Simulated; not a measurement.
Consider this model of liquid or glassy (it is in mid-quench) indium oxide (In$_{24}$O$_{35}$). The frame is taken from the quench, at a set temperature of 1740 K (mean kinetic temperature of the ramp that ends there 1870 K), run with the CHGNet potential and a short-range wall. O atoms were pushed apart under 1.9 Å during the dynamics, to hinder bonds among them. The volume is set by the preparation, not predicted. It is a model cell: composition and starting density were chosen by hand, and all elements were melted together. Formal charges leave 2 electrons over. The stretch lasted under a few ps.

```xyz
59
Lattice="9.7094 0.0000 0.0000 0.0000 9.7094 0.0000 0.0000 0.0000 9.7094" Properties=species:S:1:pos:R:3 pbc="T T T"
In     1.2185     7.0934     4.2842
In     6.7160     6.6927     0.3318
In     2.9009     1.1082     0.9866
In     9.3035     5.4837     1.3716
In     4.5531     8.1588     8.3188
In     3.5872     5.3082     6.0219
In     4.0184     1.7095     6.8980
In     0.4373     0.2472     7.1475
In     4.5106     9.1059     4.5256
In     1.8818     4.0655     1.6918
In     6.4490     9.5598     1.1976
In     1.4313     1.1282     4.0762
In     1.3069     3.2423     8.0799
In     6.8405     4.7579     7.1812
In     4.2891     5.8818     2.8815
In     9.4956     3.8060     5.1734
In     5.6563     3.5326     9.1381
In     0.1920     6.5219     7.8788
In     7.8687     0.2588     4.0953
In     4.6824     2.4796     3.0428
In     7.4391     3.1893     2.2976
In     7.2414     6.2941     3.8013
In     7.1410     8.1931     7.0231
In     0.4851     8.6878     1.0455
O      0.7613     4.9058     9.5512
O      8.8519     7.0327     9.7058
O      1.6064     9.2942     5.4716
O      6.3988     8.3640     3.3840
O      9.2740     7.0756     3.1320
O      1.2925     1.9806     9.6547
O      4.6404     0.4087     1.9310
O      4.5137     4.2813     4.3686
O      7.4380     5.1238     9.0006
O      4.0151     1.2246     4.8505
O      8.4107     9.5377     1.6804
O      4.6543     7.1511     0.5449
O      2.6380     2.5976     3.0178
O      3.5368     4.1397     7.8099
O      8.1680     9.5731     6.3328
O      5.9694     2.7560     7.3764
O      5.1408     9.1388     6.6132
O      4.0245     4.1272     1.0420
O      1.4360     8.5364     8.5400
O      6.7400     8.4805     9.0416
O      1.9140     5.9666     2.5692
O      1.6017     5.8392     6.0004
O      5.5298     6.1935     6.6316
O      6.7736     5.3151     1.9614
O      8.9217     6.8911     6.1816
O      1.7533     9.5201     2.4656
O      7.3594     4.5798     5.1105
O      9.2643     1.9486     4.3966
O      6.6702     1.9500     0.3385
O      6.4513     1.9218     3.7096
O      3.6904     7.3043     4.3639
O      9.1557     4.3213     7.1730
O      1.7599     1.8973     6.7001
O      3.5388     0.7212     8.6287
O      9.3936     3.7539     2.7840
```

Computed with PBE, scalar-relativistic without spin-orbit coupling (plane waves to 420 eV, PAW). Sampling: the zone centre alone; Fermi-Dirac width 0.1 eV; no spin polarisation.

Question: What static pressure (without the ions' kinetic part) does the frame have on this sampling and cutoff?

Answer: -0.08 GPa

Question: Which atoms bear the largest forces, and how large is the r.m.s. force component?

Answer: In14 (5.70 eV/Å along [0.32, -0.19, -0.93]), O39 (5.60 eV/Å along [0.51, 0.75, -0.42]), In17 (4.80 eV/Å along [-0.59, -0.11, 0.80]), In23 (3.80 eV/Å along [-0.40, -0.91, -0.09]), In13 (3.46 eV/Å along [0.01, 0.92, 0.40]), In5 (2.65 eV/Å along [-0.77, 0.34, 0.54]), O54 (2.64 eV/Å along [0.98, -0.14, -0.17]), O53 (2.59 eV/Å along [0.22, 0.35, 0.91]). The r.m.s. component is 1.30 eV/Å.
